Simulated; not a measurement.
Consider CsSnI3 in the cubic perovskite structure (space group Pm-3m, No. 221; a = 6.130 Å). Axes: x, y, z lie along the cube axes.

Modification: uniaxial stress, 0.5 GPa compression along x; all other stress components relax to zero.

Levels (PAW): PBEsol (420 eV, no spin-orbit coupling); r2SCAN (500 eV, spin-orbit coupling left out).

The geometry is relaxed with PBEsol.

| Quantity | Value |
|---|---|
| PBEsol band gap | zero |
| PBEsol pressure | 0.2 GPa |

### Question
Predict the band gap and pressure from r2SCAN.

### Answer
The band gap changes from zero to 0.16 eV; the pressure increases by 0.87 GPa to 1.0 GPa.

Single points use the geometry relaxed with PBEsol. Their cutoffs differ, which shifts pressures a little. With I present, leaving out spin-orbit coupling can change the band edges. Load acts through the strain it causes; cell and atoms are relaxed under it. Stability under load was not tested beyond the relaxation. The final runs are not spin-polarised. Many cubic perovskites are stable only at high temperature; tilts and polar distortions were not tested. Gaps under 0.05 eV, about the width of the smearing, are given as zero. The zero or small gap of CsSnI3 can change with the level of theory.
